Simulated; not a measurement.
Computed with PBE (plane waves to 420 eV, PAW).

Plane-averaged electrostatic potential energy along the normal, in eV from the Fermi level, for H on the (100) surface of germanium (p(2x2) alternately buckled dimers; a constructed slab, bottom: dihydride, held), one in a cell of 66 Å², started at the site 'top Ge #2':

(z (Å), V (eV)): (5.37, 4.76); (5.65, 4.76); (5.93, 4.76); (6.21, 4.76); (6.50, 4.76); (6.78, 4.76); (7.06, 4.76); (7.34, 4.76); (7.63, 4.75); (7.91, 4.74); (8.19, 4.70); (8.47, 4.60); (8.75, 4.37); (9.04, 3.82); (9.32, 2.27); (9.60, 0.00); (9.88, -0.48); (10.17, -1.55); (10.45, -2.96); (10.73, -3.43); (11.01, -2.92); (11.30, -2.54); (11.58, -2.81); (11.86, -3.61); (12.14, -3.83); (12.43, -3.21); (12.71, -2.75); (12.99, -2.92); (13.27, -3.65); (13.56, -3.87); (13.84, -3.25); (14.12, -2.71); (14.40, -2.84); (14.69, -3.57); (14.97, -3.88); (15.25, -3.34); (15.53, -2.77); (15.81, -2.76); (16.10, -3.42); (16.38, -3.74); (16.66, -3.23); (16.94, -2.57); (17.23, -2.44); (17.51, -3.07); (17.79, -3.51); (18.07, -3.16); (18.36, -2.48); (18.64, -2.63); (18.92, -3.39); (19.20, -4.30); (19.49, -4.47); (19.77, -3.85); (20.05, -2.93); (20.33, -2.53); (20.62, -2.26); (20.90, -1.39); (21.18, 0.05); (21.46, 1.73); (21.75, 3.02); (22.03, 3.82); (22.31, 4.44); (22.59, 4.72); (22.88, 4.84); (23.16, 4.90); (23.44, 4.93); (23.72, 4.94); (24.00, 4.95); (24.29, 4.95); (24.57, 4.95); (24.85, 4.95); (25.13, 4.95); (25.42, 4.95); (25.70, 4.95); (25.98, 4.95); (26.26, 4.95)

Set-up: 41 atoms, 11.3 Å thick at the start with caps and adatoms under the adsorbate (thin: gaps and levels are the slab's own); mesh 3x3x1; 0.01 eV smearing; dipole correction on; 24 atoms held, the rest relaxed; start symmetry kept, larger cells not searched; spin-polarised, ending with about 0.3 μB a cell, a value that depends on the mesh; orders that need a larger cell were not tried, no spin-orbit, no U, no dispersion correction. The slab shows no gap over 0.04 eV on its mesh. At the end it is bonded to Ge. In PBE it is, or lies within 0.03 eV of, the lowest of the starts that converged.

The vacuum level lies 4.95 eV above the Fermi level over the top face and 4.77 eV above it under the bottom face. Inside the slab the curve is that of the smoothed PAW potential: its depth there depends on the PAW potentials used, and the true potential is much deeper near the nuclei. The vacuum levels don't suffer from this.
